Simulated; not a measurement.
A run: ZrSe2 with a change (uniaxial strain ε_xx = +2.50 %); plane-wave PAW DFT at the PBE-D3(BJ) level (420 eV), without spin-orbit coupling.

Input:

Input:
```yaml
crystal:
  lattice:
    - [3.8284522046, 0, 0]
    - [-1.9142261023, 3.2346701135, 0]
    - [0, 0, 6.0315397585]
  atoms:
    - { symbol: Zr, position: [0, 0, 0] }
    - { symbol: Se, position: [0.3333333333, 0.6666666667, 0.2650695506] }
    - { symbol: Se, position: [0.6666666667, 0.3333333333, 0.7349304494] }
basis: { ecutwfc: 420, ecutrho_ratio: 4, xc_grid: 2, fft_grid_basis: typed }
kpoints: { mp_grid: { grid: [14, 14, 8] } }
hamiltonian:
  xc: pbe
  dispersion: d3bj
  pseudopotentials: { kind: paw }
scf: { occupations: { method: fermi_dirac, width: 0.05 }, convergence: { dr2_threshold: 0.0000000003 } }
relax: { f_tol: 0.005, max_steps: 50 }
output: { forces: true, stress: true }
checkpoint: { write: state.ck, write_every: 1000 }
```

Output (explanatory and most iteration lines left out):

```
Relaxation: its limit of steps is 50 (relax.max_steps)
Pseudopotential: Zr, paw, valence charge 12
Pseudopotential: Se, paw, valence charge 16
Crystal: 3 atoms, lattice volume = 74.693 Å³
Basis set: ecut = 420 eV, 1449 PW (Γ), exchange–correlation on 54×54×90 points (8 copies of the dense FFT grid, shifted against one another)
Bands: 27, of which v1, the nominal top of the filled ones, is band 22 counted from 1 (21 counted from 0)
Symmetry: 4 space group operations
Space group: C2/m (ITA 12), of the structure as read, at distance tolerance 4.2e-5 Å
k-points: 429 of 1568
Functional: x = pbe(κ = 0.804, μ = 0.2195149727645171), c = pbe(β = 0.06672455060314922)
SCF iter   1: F=—  HF=-15127.198912 eV  |F-HF|=—  |Δ(HF+E_count)|=         —  Δρ=1.16e-3  dr2=1.13e-3  ethr=1.77e-3  ⟨swp⟩=5.8  Hψ=45431  notcnv=0
SCF iter   2: F=—  HF=-15127.199008 eV  |F-HF|=—  |Δ(HF+E_count)|=   9.63e-5  Δρ=6.63e-4  dr2=2.39e-4  ethr=2.58e-6  ⟨swp⟩=2.4  Hψ=24210  notcnv=0
SCF 1 converged in 9 iterations: F = -15127.199148 eV  dr2 = 1.78e-10
relax step   1: F+E_penalty+E_count = -15127.19914788 eV  Δ(F+E_penalty+E_count) = +0.000e0 eV  max|allowed force component| = 2.051e-1 eV/Å  Δτ_max = 0.0000 Å  (9 SCF iters, accepted)
Crystal: 3 atoms, lattice volume = 74.693 Å³
SCF iter   1: F=—  HF=-15127.183123 eV  |F-HF|=—  |Δ(HF+E_count)|=         —  Δρ=4.90e-3  dr2=1.44e-2  ethr=3.51e-5  ⟨swp⟩=1.0  Hψ=42215  notcnv=0  defer=22
SCF iter   2: F=—  HF=-15127.179173 eV  |F-HF|=—  |Δ(HF+E_count)|=   3.95e-3  Δρ=2.39e-3  dr2=3.32e-3  ethr=3.27e-5  ⟨swp⟩=2.4  Hψ=17279  notcnv=0  defer=22
SCF 2 converged in 9 iterations: F = -15127.178442 eV  dr2 = 1.66e-10
relax step   2: F+E_penalty+E_count = -15127.17844192 eV  Δ(F+E_penalty+E_count) = +2.071e-2 eV  max|allowed force component| = 5.153e-1 eV/Å  Δτ_max = 0.0731 Å  (9 SCF iters, rejected (line search))
Crystal: 3 atoms, lattice volume = 74.693 Å³
SCF iter   1: F=—  HF=-15127.206366 eV  |F-HF|=—  |Δ(HF+E_count)|=         —  Δρ=3.37e-3  dr2=6.58e-3  ethr=1.54e-4  ⟨swp⟩=3.9  Hψ=27075  notcnv=0  defer=22
SCF iter   2: F=—  HF=-15127.204685 eV  |F-HF|=—  |Δ(HF+E_count)|=   1.68e-3  Δρ=1.78e-3  dr2=2.26e-3  ethr=1.50e-5  ⟨swp⟩=1.6  Hψ=15442  notcnv=0  defer=25
SCF 3 converged in 10 iterations: F = -15127.204143 eV  dr2 = 1.59e-10
relax step   3: F+E_penalty+E_count = -15127.20414340 eV  Δ(F+E_penalty+E_count) = -4.996e-3 eV  max|allowed force component| = 9.194e-3 eV/Å  Δτ_max = 0.0232 Å  (10 SCF iters, accepted)
Crystal: 3 atoms, lattice volume = 74.693 Å³
SCF iter   1: F=—  HF=-15127.204160 eV  |F-HF|=—  |Δ(HF+E_count)|=         —  Δρ=7.51e-5  dr2=3.04e-6  ethr=6.08e-8  ⟨swp⟩=2.0  Hψ=21666  notcnv=0  defer=27
SCF iter   2: F=—  HF=-15127.204157 eV  |F-HF|=—  |Δ(HF+E_count)|=   3.24e-6  Δρ=4.26e-5  dr2=1.13e-6  ethr=6.91e-9  ⟨swp⟩=1.0  Hψ=15015  notcnv=0  defer=27
SCF 4 converged in 6 iterations: F = -15127.204157 eV  dr2 = 9.35e-11
relax step   4: F+E_penalty+E_count = -15127.20415682 eV  Δ(F+E_penalty+E_count) = -1.342e-5 eV  max|allowed force component| = 3.166e-3 eV/Å  Δτ_max = 0.0010 Å  (6 SCF iters, accepted)
SCF converged after 6 iterations
Free energy (F): -15127.204157 eV
Internal energy: -15127.203248 eV  (E = F + TS)
E sigma→0 (E₀):  -15127.203702 eV
Entropy (-TS):   -0.000909 eV (-0.303 meV/atom)
Fermi energy:    9.446419 eV
  E_disp       = -1.187903  (pairwise vdW)
--- Forces (eV/Å), atoms counted from 1 ---
  atom   1  Zr     0.00000000     0.00000000     0.00000000
  atom   2  Se     0.00000000     0.00316649     0.00181429
  atom   3  Se     0.00000000    -0.00316649    -0.00181429
--- Stress (GPa, compression-positive) ---
       -2.605659       0.000000       0.000000
        0.000000      -0.529482       0.121753
        0.000000       0.121752      -0.198075
  P = ⅓ Tr σ = -1.1111 GPa (-11.111 kbar)
--- Relaxed structure (4 steps of the walk, 3 accepted, 0 SCFs on fresh bases) ---
  atoms:
    - { symbol: Zr, position: [0.0, 0.0, -1.4979621234052536e-21] }
    - { symbol: Se, position: [0.33523634801255603, 0.6704726960251122, 0.26173929329271733] }
    - { symbol: Se, position: [0.664763651987444, 0.32952730397488783, 0.7382607067072826] }
```

Stability against distortions was not tested. The cell was made from ZrSe2 in the CdI2 type structure (space group P-3m1, No. 164; layered, stacked along the Cartesian z axis) by this change: uniaxial strain ε_xx = +2.50 %.
